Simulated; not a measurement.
Subject: the formation energy of GaN (Pnma) from the elements. Reaction: Ga (Cmce) + 1/2 N2 (gas) → GaN (Pnma). A negative value means that the right-hand side lies lower. The value is per atom of the solid.

GaN (Pnma), 8 atoms in the cell; this is a structure built by hand that this text hasn't matched to a measured one, k-point mesh 12×10×4 on the run's own vectors.
```
CELL_PARAMETERS angstrom
      0.00000     3.29530     0.00000
      0.00000     0.00000     5.40802
      6.06641     0.00000     0.00000
ATOMIC_POSITIONS crystal
  Ga 0.25000 0.40227 0.16787
  Ga 0.75000 0.90227 0.33213
  Ga 0.75000 0.59773 0.83213
  Ga 0.25000 0.09773 0.66787
  N  0.25000 0.39964 0.82842
  N  0.75000 0.89964 0.67158
  N  0.75000 0.60036 0.17158
  N  0.25000 0.10036 0.32842
```

Ga (Cmce), 4 atoms in the cell, k-point mesh 16×16×14 on the run's own vectors. Conventional cell: a = 4.5914 Å, b = 7.7352 Å, c = 4.5770 Å, α = 90.00°, β = 90.00°, γ = 90.00°.

An isolated N2 molecule (singlet) in a box of 11 × 11 × 13 Å.

All numbers come from an electronic-structure code, plane waves with PAW, the program's default PAW set, cutoff 420 eV. The structures are at rest with PBE; other levels are single points on them. HSE06 runs on coarser k-point meshes, mended by the PBE difference between the two meshes. Some cells are metallic or hold partly filled levels, where a hybrid on a coarse mesh is less sure. Neutral cells; Fermi-Dirac smearing of at most 0.10 eV in the solids, energies taken to zero width. The lattices are those relaxed with PBE, so at other levels the solids can be strained, which adds to the spread. A dispersion term (D3(BJ), or D4 for r2SCAN) was computed beside these levels and is taken off wherever the name lacks it. Nuclei at rest; no vibrational terms. Cells are local rest points, mostly with their start's symmetry.

Predict the value from PBE.

-0.31 eV/atom, for Ga (Cmce) + 1/2 N2 (gas) → GaN (Pnma).

What do the other levels give, and how wide is the spread?


```tsv
Level	value (eV/atom)	less PBE
HSE06	-0.41	-0.10
```

The levels shown span 0.10 eV/atom, from HSE06 (-0.41) to PBE (-0.31).
